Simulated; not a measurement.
**Cs$_{2}$WO$_{2}$F$_{4}$ (space group C2/m, No. 12; a cell from a computed database, its experimental status unchecked)**

Cs$_{2}$WO$_{2}$F$_{4}$ is modelled in the monoclinic space group C2/m (No. 12), Pearson symbol mS18. Cell: a = 11.0234 Å, b = 6.1449 Å, c = 5.0281 Å, α = γ = 90.00°, β = 92.25°. Cs on 4i is surrounded by 4 O at 3.145–3.201 Å and 8 F at 3.154–3.356 Å. W on 2a has 2 O at 1.818 Å and 4 F at 1.926 Å (octahedral). O on 4i is coordinated by 1 W at 1.818 Å and 4 Cs at 3.145–3.201 Å. F on 8j has 1 W at 1.926 Å and 4 Cs at 3.154–3.356 Å (square pyramidal). (Neighbours: up to the widest gap in distance over summed covalent radii, below 1.35, at either atom; cation-cation and far metal-metal contacts left out.)
(The calculation used a cell of 9 atoms; values per cell refer to that cell.)

Computed with DFT with PBEsol, PAW potentials and a 420 eV plane-wave cutoff, no SOC. Settings: 6×6×7 k-points, 0.05 eV Fermi–Dirac smearing.

```yaml
volume_per_atom: 18.91 Å³
density: 5.44 g/cm³
band_gap: 2.46 eV, indirect, D₂–A (40 % along) → M₂
Lowest conduction-band minima above the VBM: M₂ (1/2, 1/2, 1/2) 2.46 eV; Y₂ (1/2, 1/2, 0) 2.46 eV
total_energy: -2862.061 eV/atom (σ→0; compares only within this code and set-up)
```

With W present, leaving out spin-orbit coupling can change the band edges. The inversion centre at W holds its two O atoms trans to each other, whereas d⁰ dioxo W(VI) normally prefers them cis, so the W–O length and the gap belong to this ordered model cell. Stability against distortions was not tested.
